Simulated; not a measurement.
The parent structure is BaTiO3 (space group R3m, No. 160).

```xyz
5
Lattice="2.8401 1.6397 2.3316 -2.8401 1.6397 2.3316 0.0000 -3.2795 2.3316" Properties=species:S:1:pos:R:3 pbc="T T T"
Ba     0.0000     0.0000     0.0089
Ti     0.0000     0.0000     3.6001
O     -1.3930     0.8042     4.5586
O      0.0000    -1.6085     4.5586
O      1.3930     0.8042     4.5586
```

Method: r2SCAN, PAW, 500 eV (no spin-orbit coupling), earlier PAW set.

Before the change:

The gap between the host's bands comes out as 2.87 eV.

Modification: 1.30 electrons added to each cell, a density of 2.0×10^22 cm⁻³, with a uniform compensating background and a 300 K Fermi–Dirac width. The cell is held fixed and the atoms are relaxed.

### Question
What happens to the Fermi level from band edge and gap between the host's bands?

### Answer
The Fermi level relative to the doped band's edge (positive inside the band; to 0.05 eV) is +1.05 eV; the gap between the host's bands rises by 0.85 eV to 3.72 eV. The atoms relax to the centrosymmetric space group R-3m, so the polar distortion is lost, and the change in gap includes this relaxation.

Carriers are added with a uniform compensating background; total energy and stress of such cells depend on the potential's zero and are not compared; many-body gap narrowing is missing at this level. Stability against distortions was not tested. All final runs are without spin polarisation. This is not the structure that BaTiO3 has at room temperature and ambient pressure.
